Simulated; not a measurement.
A structure of (SrSnO3)1/(BaSnO3)2 cubic perovskite (001) superlattice on KTaO3 (SrSnO3 held in this type, which need not be the stable form; untilted and non-polar, as the cell's symmetry holds it, where a distortion can lie lower) off equilibrium:

```
CELL_PARAMETERS angstrom
      4.02460     0.00000     0.00000
      0.00000     4.02460     0.00000
      0.00000     0.00000    12.75288
ATOMIC_POSITIONS crystal
  Sr 0.00000 0.00000 0.00000
  O  0.50000 0.50000 0.00000
  Sn 0.50000 0.50000 0.16312
  O  0.50000 0.00000 0.16312
  O  0.00000 0.50000 0.16312
  Ba 0.00000 0.00000 0.33156
  O  0.50000 0.50000 0.33156
  Sn 0.50000 0.50000 0.50000
  O  0.50000 0.00000 0.50000
  O  0.00000 0.50000 0.50000
  Ba 0.00000 0.00000 0.66844
  O  0.50000 0.50000 0.66844
  Sn 0.50000 0.50000 0.83688
  O  0.50000 0.00000 0.83688
  O  0.00000 0.50000 0.83688
```

All values below come from PBE (plane waves to 420 eV, PAW). Spin–orbit coupling is left out. Its k-point mesh 8×8×3, Fermi–Dirac width 0.01 eV.

What forces act on the atoms (eV/Å, in the order given), and what is the pressure?


```
atom     Fx     Fy      Fz
----  -----  -----  ------
Sr1   0.000  0.000   0.000
O2    0.000  0.000   0.000
Sn3   0.000  0.000   0.380
O4    0.000  0.000  -0.204
O5    0.000  0.000  -0.204
Ba6   0.000  0.000   0.010
O7    0.000  0.000   0.032
Sn8   0.000  0.000   0.000
O9    0.000  0.000   0.000
O10   0.000  0.000   0.000
Ba11  0.000  0.000  -0.010
O12   0.000  0.000  -0.032
Sn13  0.000  0.000  -0.380
O14   0.000  0.000   0.204
O15   0.000  0.000   0.204
```

Pressure: 6.69 GPa.
